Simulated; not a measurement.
The parent structure is Mg₂Sn in a hypothetical cubic Laves (MgCu2 type) structure (space group Fd-3m, No. 227). Real Mg₂Sn is a semiconductor with the antifluorite structure.

```yaml
crystal:
  lattice:
    - [0.00000, 4.11910, 4.11910]
    - [4.11910, 0.00000, 4.11910]
    - [4.11910, 4.11910, 0.00000]
  atoms:
    - { symbol: Sn, position: [0.00000, 0.00000, 0.00000] }
    - { symbol: Sn, position: [0.25000, 0.25000, 0.25000] }
    - { symbol: Mg, position: [0.62500, 0.62500, 0.62500] }
    - { symbol: Mg, position: [0.12500, 0.62500, 0.62500] }
    - { symbol: Mg, position: [0.62500, 0.62500, 0.12500] }
    - { symbol: Mg, position: [0.62500, 0.12500, 0.62500] }
```

Cartesian axes are those of the cell as printed.

Level of theory: PBEsol, without spin-orbit coupling.

Base values:

| Property | Result |
|---|---|
| Volume per atom | 23.30 Å³ |
| Pressure | 0.0 GPa |
| Band gap | zero |

The change: biaxial strain +3.34 %, plane normal [001], relaxed out of plane (Cartesian); in-plane vectors clamped, the third vector and the atoms free.

Question: What happens to the volume per atom?

Answer: The volume per atom increases by 0.408 Å³ (23.30 Å³ → 23.70 Å³).

Question: What happens to the pressure?

Answer: The pressure (mean of the normal stresses, compression positive) goes from zero to -0.6 GPa.

Question: Estimate the effect on the energy relative to the base.

Answer: The energy grows by 3.9 meV/atom.

Question: How does this affect the band gap?

Answer: The band gap remains zero.

Without a gap, meshes like the base's 10×10×10 leave anisotropic stresses uncertain by several tenths of a GPa, and small strain energies with them. Whether these cells are dynamically stable was not tested.
